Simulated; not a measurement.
Output of an unnamed-code run (abridged):

```
WARN dft: RAYON_NUM_THREADS=1 ignored (pool sized by the plan → 1); use --threads N
Pseudopotentials: kind: paw
Pseudopotential: Ba, paw, valence charge 10
Pseudopotential: S, paw, valence charge 6
Crystal: 8 atoms, lattice volume = 205.598 Å³
Basis set: ecut = 420.4159175005146 eV, 4035 PW (Γ)
Bands: 36, of which v1, the nominal top of the filled ones, is band 28 counted from 1 (27 counted from 0)
Symmetry: 4 space group operations
Space group: Cmm2 (ITA 35), of the structure as read, at distance tolerance 5.9e-5 Å
k-points: 28 of 96 (time reversal used)
PAW frozen core: Ba, regenerated for the run's functional, and the local potential with it
PAW frozen core: S, regenerated for the run's functional, and the local potential with it
Initial density: superposition of atomic densities (neutral atoms: chi_scale 0, normalization atom), corrected by the library's trained network
Initial wavefunctions: pseudopotential atomic-orbital guess
Eigensolver: davidson
Functional: x = slater, c = lda
SCF iter   1: F=—  HF=-16785.478096 eV  |F-HF|=—  |Δ(HF+E_count)|=         —  Δρ=5.86e-3  dr2=8.04e-2  ethr=1.77e-3  ⟨swp⟩=9.2  Hψ=5686  notcnv=0
all-band conjugate gradients solve this SCF's bands
preconditioner: auto → Resta (q_TF=auto, 2.197 Å⁻¹)
SCF iter   2: F=—  HF=-16785.459957 eV  |F-HF|=—  |Δ(HF+E_count)|=   1.81e-2  Δρ=3.05e-3  dr2=1.84e-2  ethr=1.44e-4  ⟨swp⟩=2.7  Hψ=1630  notcnv=0  defer=100
SCF iter   3: F=—  HF=-16785.455584 eV  |F-HF|=—  |Δ(HF+E_count)|=   4.37e-3  Δρ=6.31e-4  dr2=9.53e-4  ethr=3.28e-5  ⟨swp⟩=2.9  Hψ=1342  notcnv=0  defer=100
SCF iter   4: F=—  HF=-16785.455479 eV  |F-HF|=—  |Δ(HF+E_count)|=   1.04e-4  Δρ=1.68e-4  dr2=5.53e-5  ethr=1.70e-6  ⟨swp⟩=2.0  Hψ=1312  notcnv=0  defer=100
SCF iter   5: F=—  HF=-16785.455565 eV  |F-HF|=—  |Δ(HF+E_count)|=   8.60e-5  Δρ=3.21e-5  dr2=2.26e-6  ethr=9.87e-8  ⟨swp⟩=2.7  Hψ=1661  notcnv=0  defer=100
SCF iter   6: F=—  HF=-16785.455566 eV  |F-HF|=—  |Δ(HF+E_count)|=   6.60e-7  Δρ=7.66e-6  dr2=1.38e-7  ethr=4.04e-9  ⟨swp⟩=2.6  Hψ=1510  notcnv=0  defer=100
SCF iter   7: F=-16785.455566 eV  HF=-16785.455566 eV  |F-HF|=8.69e-10  |Δ(HF+E_count)|=   3.76e-8  Δρ=1.42e-6  dr2=5.18e-9  ethr=1.79e-10  ⟨swp⟩=11.5  Hψ=4750  notcnv=0
SCF 1 converged in 7 iterations: F = -16785.455566 eV  dr2 = 5.18e-9
SCF converged after 7 iterations
Free energy (F): -16785.455566 eV
Harris-Foulkes:  -16785.455566 eV  (|F-HF|=8.69e-10)
Internal energy: -16785.455566 eV  (E = F + TS)
E sigma→0 (E₀):  -16785.455566 eV
Fermi energy:    7.129218 eV
--- Per-component energies (eV) ---
  E_band       = -124.392986
  E_kinetic    = 978.419989
  E_local      = -1258.023791  (includes V_loc(G=0)·N_el)
  E_nonlocal   = 297.271564
  E_hartree    = 383.154738
  E_xc         = -911.308599
  E_vxc        = -798.176417  (∫ρ·V_xc dr)
  E_paw        = -13527.806162  (= ΣΔE_a)
  E_vpaw       = -110.193903  (= ΣTr[D̂ρ^β])
  E_aug_tail   = 0.000004  (compensation charges beyond the density's cutoff)
  E_ewald      = -2748.647526
  E_core_change = 1.484216  (= ΣΔE_core)
  E_smearing   = -0.000000  (= −TS)
  E_closure    = 0.000000  (closes the sum)
  Σ components = -16785.455566   (vs F -16785.455566, Δ=0.00e0)
--- Forces (eV/Å), atoms counted from 1 ---
  atom   1  Ba     0.00000000    -0.00000000     0.00257855
  atom   2  Ba    -0.00000000     0.00000000     0.00257855
  atom   3  S      0.26846359    -0.26846359     0.30039035
  atom   4  S     -0.08029471    -0.08029471    -0.02442080
  atom   5  S     -0.26846359     0.26846359     0.30039035
  atom   6  S      0.08029471     0.08029471    -0.02442080
  atom   7  S      0.00000000     0.00000000    -0.62816667
  atom   8  S     -0.00000000    -0.00000000     0.07105735
  max |Σ_I F_I| component: 1.31e-5 eV/Å
--- Stress (GPa, compression-positive) ---
       -3.743005      -0.413960       0.000000
       -0.413960      -3.743005      -0.000000
       -0.000000      -0.000000      -3.549559
  P = ⅓ Tr σ = -3.6785 GPa (-36.785 kbar)
  The stress holds the Pulay correction. Without it, at fixed plane waves, as pw.x and ABINIT print it: P = -3.6870 GPa
--- Band table (eV; the first three rows and the last of 28) ---
  k-point 0: bands = ["-20.5989", "-20.5866", "-9.2529", "-8.9743", "-6.9988", "-6.9475", "-5.8241", "-5.8208", "-5.5632", "-5.5391", "-5.0471", "-4.9940", "-3.2135", "-3.1249", "1.0120", "1.0530", "2.3000", "2.4128", "2.7874", "2.8400", "2.9455", [...]
  k-point 1: bands = ["-20.5910", "-20.5793", "-9.2357", "-8.9395", "-6.8948", "-6.8408", "-5.8008", "-5.7974", "-5.7045", "-5.6750", "-5.1634", "-5.1137", "-3.2490", "-3.1020", "0.9410", "0.9781", "1.8117", "2.3305", "2.7231", "2.7828", "3.2314", [...]
  k-point 2: bands = ["-20.5750", "-20.5646", "-9.2037", "-8.8672", "-6.6227", "-6.5584", "-5.9435", "-5.9284", "-5.7563", "-5.7521", "-5.4603", "-5.4227", "-3.3331", "-3.1218", "0.8094", "0.8402", "1.3345", "2.1700", "2.5950", "2.6667", "3.8052", [...]
  k-point 27: bands = ["-20.5619", "-20.5619", "-9.0801", "-8.9295", "-6.8210", "-6.7694", "-5.8229", "-5.8205", "-5.6952", "-5.6927", "-5.3645", "-5.3045", "-3.4776", "-3.3633", "0.6884", "0.6943", "1.7717", "1.7968", "2.7143", "2.7904", "3.8988", [...]
```

The structure:

```
CELL_PARAMETERS angstrom
      6.97282     0.00000     0.00000
      0.00000     6.97282     0.00000
      0.00000     0.00000     4.22866
ATOMIC_POSITIONS crystal
  Ba 0.50000 0.50000 0.00000
  Ba 0.00000 0.00000 0.00000
  S  0.67788 0.82212 0.47519
  S  0.82212 0.32212 0.52481
  S  0.32212 0.17788 0.47519
  S  0.17788 0.67788 0.52481
  S  0.50000 0.00000 0.22333
  S  0.00000 0.50000 0.78849
```

**Question.** What input produced this log?

**Answer.** Other spellings and defaults could give the same log, and not every line can be read from it. The input that was run (DFT, LDA (PW92), plane waves, default PAW files made with PBE):

Unnamed-code input:
```yaml
crystal:
  lattice:
    - [6.972816, 0.000000, 0.000000]
    - [0.000000, 6.972816, 0.000000]
    - [0.000000, 0.000000, 4.228658]
  atoms:
    - { symbol: Ba, position: [0.500000, 0.500000, 0.000000] }
    - { symbol: Ba, position: [0.000000, 0.000000, 0.000000] }
    - { symbol: S, position: [0.677880, 0.822120, 0.475190] }
    - { symbol: S, position: [0.822120, 0.322120, 0.524810] }
    - { symbol: S, position: [0.322120, 0.177880, 0.475190] }
    - { symbol: S, position: [0.177880, 0.677880, 0.524810] }
    - { symbol: S, position: [0.500000, 0.000000, 0.223334] }
    - { symbol: S, position: [0.000000, 0.500000, 0.788490] }
basis:
  ecutwfc: 30.9 Ry
kpoints:
  mp_grid: { grid: [4, 4, 6] }
hamiltonian:
  xc: lda
  pseudopotentials: { kind: paw }
scf:
  occupations: { method: fermi_dirac, width: 0.0007 Ry }
output:
  forces: true
  eigenvalues: true
  stress: true
```

The starting cell comes from a database of computed structures (which also holds hypothetical and non-ambient phases and stackings), without a prior relaxation at this level. Its lattice was rescaled by up to half a per cent. One atom was moved a little off its site on purpose. With a pressure of about -4 GPa the cell is away from its equilibrium volume at this level. The unnamed code's pressure includes its estimate of the finite-basis (Pulay) stress.

The unnamed code is a program for electronic structure.
